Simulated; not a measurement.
Take SrTe in the rock salt structure (space group Fm-3m, No. 225; a = 6.607 Å) as the base. Axes: x, y, z lie along the cube axes.

Method: PBEsol, no spin-orbit coupling.

Base values:

| Item | Value |
|---|---|
| Band gap | 1.57 eV |
| Shortest interatomic distance | 3.303 Å |

It is then changed as follows: compressive biaxial strain of 0.42 % in the plane normal to [111], as in epitaxy on a mismatched substrate; the out-of-plane cell vector and the atoms relax.

Problem. What happens to the band gap, out-of-plane strain, shortest interatomic distance and energy relative to the base?

Solution. The band gap drops by 0.03 eV to 1.54 eV; the out-of-plane strain amounts to +0.38 %; the shortest interatomic distance drops by 0.005 Å, from 3.303 Å to 3.298 Å; the energy stays essentially unchanged.

With Te present, leaving out spin-orbit coupling can change the band edges. No phonon test of stability was made.
